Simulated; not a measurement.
# PbTiO3: pressure series

The reference is PbTiO3 (space group P4mm, No. 99; a = 3.8419 Å, c = 4.4871 Å).

Cell and atoms are relaxed at each pressure.

Level of theory: r2SCAN/PAW, spin-orbit coupling left out.

Candidates:
(a) pressure 50 GPa
(b) pressure 100 GPa
(c) pressure 7 GPa

For the base:

| Item | Result |
|---|---|
| Band gap | 2.15 eV |

Task: Order them by band gap, lowest first.

Result: (b) pressure 100 GPa (1.11 eV), (a) pressure 50 GPa (1.53 eV), (c) pressure 7 GPa (1.94 eV)

With Pb present, leaving out spin-orbit coupling can change the band edges. Load acts through the strain it causes; cell and atoms are relaxed under it. Whether these cells are dynamically stable was not tested. Competing high-pressure phases were not computed. All final runs are without spin polarisation. Along this pressure series the structure jumps between pressure 30 GPa and pressure 50 GPa; cells beyond that are another form of it.
